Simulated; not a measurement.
Start of a relaxation of fcc Al (1 1 1) on wurtzite GaN (0 0 1) (film strained to the substrate, faces as cut), prepared with a machine-learned potential:

```
CELL_PARAMETERS angstrom
      5.57456     0.00000     0.00057
     -2.78728     4.82771     0.00678
     -1.15863    -1.16812    26.09638
ATOMIC_POSITIONS crystal
  Ga 0.00131 0.34035 0.04446
  Ga 0.37122 0.01707 0.04299
  Ga 0.67479 0.68023 0.04269
  Ga 0.38355 0.37087 0.14769
  Ga 0.71558 0.03633 0.14780
  Ga 0.04930 0.70475 0.14761
  N  0.04164 0.36509 0.12418
  N  0.37549 0.03206 0.12424
  N  0.70861 0.69860 0.12464
  N  0.40694 0.38773 0.22324
  N  0.74047 0.05447 0.22326
  N  0.07372 0.72094 0.22317
  Ga 0.08159 0.39340 0.24777
  Ga 0.41487 0.05990 0.24765
  Ga 0.74845 0.72675 0.24775
  Ga 0.44681 0.41525 0.34738
  Ga 0.77976 0.08217 0.34788
  Ga 0.11415 0.74943 0.34762
  N  0.10533 0.40988 0.32312
  N  0.43919 0.07655 0.32297
  N  0.77261 0.74368 0.32310
  N  0.47055 0.43105 0.42290
  N  0.80348 0.09883 0.42361
  N  0.13934 0.76710 0.42328
  Ga 0.14633 0.43816 0.44688
  Ga 0.47883 0.10610 0.44807
  Ga 0.81120 0.76901 0.44691
  Ga 0.50854 0.46366 0.54985
  Ga 0.84467 0.12147 0.54451
  Ga 0.17624 0.79354 0.54637
  N  0.16915 0.45459 0.52225
  N  0.50312 0.12527 0.52448
  N  0.83277 0.78041 0.52222
  N  0.49419 0.51818 0.62694
  N  0.89299 0.11456 0.61973
  N  0.21108 0.80366 0.62273
  Al 0.60685 0.40981 0.68794
  Al 0.13302 0.45645 0.64538
  Al 0.57430 0.88805 0.64905
  Al 0.09290 0.97631 0.66876
  Al 0.94588 0.07594 0.76010
  Al 0.45471 0.07520 0.76837
  Al 0.96835 0.58844 0.76759
  Al 0.44920 0.57803 0.76849
  Al 0.31946 0.77162 0.86219
  Al 0.81407 0.76856 0.85706
  Al 0.31474 0.26920 0.85820
  Al 0.81786 0.26916 0.85967
  Al 0.67613 0.44759 0.95326
  Al 0.18919 0.46755 0.95209
  Al 0.67585 0.96346 0.95625
  Al 0.15905 0.95534 0.94856
```

Computed with PBE (plane waves to 420 eV, PAW). Spin–orbit coupling is left out; the runs are not spin-polarised. Its k-point mesh 6×6×1, Fermi–Dirac width 0.05 eV.

Held fixed: cell quantities a, b, gamma; free forces relaxed under 0.04 eV/Å.

What does it relax into, and how much energy is released?

The energy falls by 0.582 eV, and the end has space group P1.

```
CELL_PARAMETERS angstrom
      5.57147     0.00104    -0.18587
     -2.78507     4.82697     0.13981
     -2.03094    -0.95260    25.82108
ATOMIC_POSITIONS crystal
  Ga 0.91150 0.37763 0.04113
  Ga 0.22474 0.02257 0.04271
  Ga 0.60700 0.66455 0.04200
  Ga 0.31044 0.37100 0.14453
  Ga 0.64410 0.03615 0.14363
  Ga 0.97732 0.70263 0.14520
  N  0.96301 0.36729 0.11907
  N  0.29462 0.03241 0.11995
  N  0.62971 0.69898 0.11966
  N  0.35617 0.38111 0.22132
  N  0.68984 0.04751 0.22077
  N  0.02313 0.71371 0.22167
  Ga 0.03733 0.38356 0.24652
  Ga 0.37204 0.05130 0.24617
  Ga 0.70450 0.71836 0.24641
  Ga 0.43171 0.39822 0.34793
  Ga 0.76470 0.06558 0.34847
  Ga 0.09968 0.73336 0.34824
  N  0.08324 0.39508 0.32322
  N  0.41738 0.06198 0.32282
  N  0.75067 0.72917 0.32318
  N  0.47695 0.40864 0.42443
  N  0.81005 0.07629 0.42527
  N  0.14652 0.74529 0.42505
  Ga 0.16039 0.41410 0.44966
  Ga 0.49388 0.08319 0.45105
  Ga 0.82417 0.74400 0.44949
  Ga 0.55305 0.43443 0.55505
  Ga 0.89150 0.09110 0.54979
  Ga 0.21706 0.76165 0.55079
  N  0.20573 0.42564 0.52590
  N  0.54237 0.09713 0.52884
  N  0.86844 0.75196 0.52574
  N  0.56107 0.49449 0.63026
  N  0.96052 0.08012 0.62567
  N  0.26923 0.76199 0.62673
  Al 0.69179 0.37545 0.68762
  Al 0.20651 0.42047 0.65401
  Al 0.63820 0.86516 0.65485
  Al 0.14230 0.91216 0.67088
  Al 0.95415 0.14550 0.75580
  Al 0.45799 0.13197 0.76955
  Al 0.98318 0.65570 0.77035
  Al 0.46697 0.63586 0.75729
  Al 0.35513 0.82095 0.86051
  Al 0.84292 0.82711 0.85298
  Al 0.34290 0.32747 0.85255
  Al 0.85252 0.32137 0.85915
  Al 0.72375 0.51122 0.94489
  Al 0.22863 0.51249 0.95610
  Al 0.73310 0.01327 0.95702
  Al 0.22559 0.01346 0.94301
```
